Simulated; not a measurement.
# BeTe: uniaxial strain ε_zz = +1.50 %

Base system: BeTe in the zinc blende structure (space group F-43m, No. 216; a = 5.6635 Å). Axes: x, y, z lie along the cube axes.

Now apply this change: the cell is stretched by 1.50 % along z with no lateral relaxation, atoms relaxed at fixed cell.

All numbers come from DFT with PBE, PAW potentials and a 420 eV plane-wave cutoff, without spin-orbit coupling. Γ-centred 10×10×10 mesh, Fermi–Dirac width 0.05 eV.

The volume per atom increases by 0.34 Å³ (22.71 Å³ → 23.05 Å³) and the space group changes from F-43m (No. 216) to I-4m2 (No. 119). The shortest interatomic distance rises by 0.0123 Å (2.452 Å → 2.465 Å) and the energy increases by 1.5 meV/atom. The pressure (mean of the normal stresses, compression positive) falls by 0.82 GPa, from 0.01 GPa to -0.81 GPa and the band gap shrinks by 0.024 eV (2.03 eV → 2.00 eV). The gap character comes out as indirect, Γ → X and the smallest direct gap shrinks by 0.07 eV (3.64 eV → 3.57 eV). The electron mass changes from 1.9 mₑ along k, 0.26 mₑ across (at X) to 2.0 mₑ along k, 0.26 mₑ across (at X) and the valence-band top at Γ (three highest levels, from the VBM) changes from 0.00, 0.00, 0.00 eV to 0.00, 0.00, -0.08 eV. The valley order (the lowest conduction-band minima on the path, energy above the VBM, named in the base's zone) changes from X along ⟨100⟩ 2.03 eV; L along ⟨111⟩ 3.04 eV to X along [010] 2.00 eV; X along [001] 2.10 eV; L along [111] 2.97 eV and the stress (xx, yy, zz, yz, xz, xy; compression positive) amounts to (-0.51, -0.51, -1.41, 0.00, 0.00, 0.00) GPa.

With Te present, leaving out spin-orbit coupling can change the band edges. Masses are band curvatures over ±0.01 Å⁻¹ around the edge. Along k means along the line from Γ to the band edge. No phonon test of stability was made. k-point labels follow each cell's own Brillouin zone.
